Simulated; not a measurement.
## Pd, response to strain

Take Pd in the fcc (Cu type) structure (space group Fm-3m, No. 225; a = 3.9453 Å; relaxed with 0.1 eV smearing) as the base. Axes: x, y, z lie along the cube axes.

Strains are applied to the cell and any free atomic positions relax.

All numbers come from PBE (PAW; 420 eV plane waves; without spin-orbit coupling), earlier PAW set.

Candidates:
(a) uniaxial strain ε_xx = −3.45 %
(b) uniaxial strain ε_xx = −2.45 %
(c) tensor shear ε_yz = −0.94 %
(d) uniaxial strain ε_zz = −0.66 %
(e) uniaxial strain ε_zz = +1.82 %

Notes on the quantities. energy relative to the base: free energy F.

**Question.** Order them by energy relative to the base, lowest first.

**Answer.** (d) uniaxial strain ε_zz = −0.66 % (+0.4 meV/atom), (c) tensor shear ε_yz = −0.94 % (+1.2 meV/atom), (e) uniaxial strain ε_zz = +1.82 % (+3.1 meV/atom), (b) uniaxial strain ε_xx = −2.45 % (+6.1 meV/atom), (a) uniaxial strain ε_xx = −3.45 % (+12 meV/atom)

Stability against distortions was not tested. All final runs are without spin polarisation. Pd lies near a magnetic instability that expansion can trigger; it was not tested.
